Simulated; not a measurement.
Pairs of forms: r2SCAN from PBE

Each row is the energy of the first form less that of the second, per atom. Values in meV/atom. Rows that turn metallic or change their spin order or moment between the two levels are left out.

All numbers come from an electronic-structure code, plane waves with PAW, the program's default PAW set, cutoff 420 eV, 500 eV for r2SCAN. The structures are at rest with PBE; other levels are single points on them. Neutral cells; Fermi-Dirac smearing of at most 0.10 eV in the solids, energies taken to zero width. The lattices are those relaxed with PBE, so at other levels the solids can be strained, which adds to the spread. A dispersion term (D3(BJ), or D4 for r2SCAN) was computed beside these levels and is taken off wherever the name lacks it. Static lattices, no vibrational contributions. No Hubbard U is applied. No phonons were computed, so the higher form may be unstable once its symmetry is let go. † marks rows with a model cell or a structure that isn't matched here to a measured phase.

| system | spin state with PBE | PBE | r2SCAN |
|---|---|---|---|
| 1. Ag (diamond) less Ag (fcc) † | solids without spin | 786 | 876 |
| 2. Ga (diamond) less Ga (Cmce) † | solids without spin | 281 | 314 |
| 3. Si(GeN2)2 (Imma) less Si(GeN2)2 (spinel) † | solids without spin | -88 | -83 |
| 4. Y (diamond) less Y (hcp) † | solids without spin | 1985 | … |
| 5. Sr (diamond) less Sr (fcc) † | solids without spin | 956 | 1039 |
| 6. K (diamond) less K (bcc) † | solids without spin | 298 | 342 |
| 7. Mo (diamond) less Mo (bcc) † | solids without spin | 2234 | 2350 |
| 8. Cu (diamond) less Cu (fcc) † | solids without spin | 1040 | 1128 |

**Question.** What does a linear fit of the r2SCAN value to the PBE value predict for the withheld row, and how well does it hold? Take the line through the origin.

**Answer.** With x = the PBE value and y = the r2SCAN value, the seven complete rows give Σx = 5507, Σy = 5966, Σx² = 7779597, Σxy = 8302294. A row's sign hangs on the direction in which it is written, so the line goes through the origin, with slope b = Σxy/Σx² = 1.067. The fitted rows themselves scatter about the line by 24 meV/atom (root mean square; median size 19), most for row 1 (37). For row 4, x = 1985 gives y = (1.067) × (1985) = 2118 meV/atom. The run itself gives 2134 meV/atom, so the line misses by 16 meV/atom.
